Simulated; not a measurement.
Short convergence ladders for BP (F-43m, 2 atoms in the cell)

```xyz
2
Lattice="0.0000 2.2814 2.2814 2.2814 0.0000 2.2814 2.2814 2.2814 0.0000" Properties=species:S:1:pos:R:3 pbc="T T T"
B      0.0000     0.0000     0.0000
P      1.1407     1.1407     1.1407
```

Base method: PBE (plane waves, PAW).

Base settings: basis.ecutwfc = 420 eV; kpoints.mp_grid.grid = 9 9 9; hamiltonian.xc = pbe; hamiltonian.pseudopotentials = {kind: paw} (the program's default PAW files); scf.occupations.method = fermi_dirac; scf.occupations.width = 0.05 eV.

The count of work is k-points × plane waves × bands × iterations; it is no time. 

**The force threshold of a relaxation**

On BP (R3m, 2 atoms in the cell): one atom moved by 0.15 angstrom.

In this ladder: relax = atoms. The threshold is tested on each Cartesian component of the forces, while the table gives the length of the largest force vector, which can therefore lie above the threshold.

The mesh stays at the base's, so the ladder's end is converged at best in this setting alone.

Only quantities that move along the ladder and can be compared are tabulated.

| relax.f_tol | largest force left (eV/Å) | relaxation steps |
|---|---|---|
| 0.2 eV/Å | 0.0134 | 4 |
| 0.1 eV/Å | 0.0135 | 4 |
| 0.05 eV/Å | 0.0135 | 4 |
| 0.03 eV/Å | 0.0135 | 4 |
| 0.02 eV/Å | 0.0135 | 4 |
| 0.01 eV/Å | 0.0135 | 4 |
| 0.005 eV/Å | 0.0001 | 5 |
| 0.002 eV/Å | 0.0001 | 5 |
| 0.001 eV/Å | 0.0001 | 6 |

Coarsest relax.f_tol that holds the largest force left within 0.005 eV/Å of the last step, with all finer ones: 0.005 eV/Å; the step before is off by 0.013 eV/Å.

**The size of the supercell around a displaced atom**

On BP (F-43m, 4 atoms in the cell), and larger cells.

Steps: 2 x 1 x 1 supercell, one P atom moved by 0.02 angstrom along z; 2 x 2 x 1 supercell, one P atom moved by 0.02 angstrom along z; and so on, with the mesh thinned in proportion.

Only quantities that move along the ladder and can be compared are tabulated.

```tsv
atoms	largest change of a force by the displacement (eV/Å)	count of work / last
4	0.4100	0.14
8	0.4692	0.22
16	0.4407	0.30
24	0.4355	0.94
36	0.4374	0.89
54	0.4331	1.0
```

Smallest size that holds the largest change of a force by the displacement within 0.005 eV/Å: not settled: the last two steps still differ by 0.0043 eV/Å, over half the tolerance, so the ladder does not show it.

On the base run: the starting cell has typed, rounded lattice constants, without a prior relaxation at this level. Its lattice was rescaled by up to half a per cent.

Left out of this page: 1 run of the series outside the window shown, repeating another row's setting, or not comparable.

Keys are those of the program.
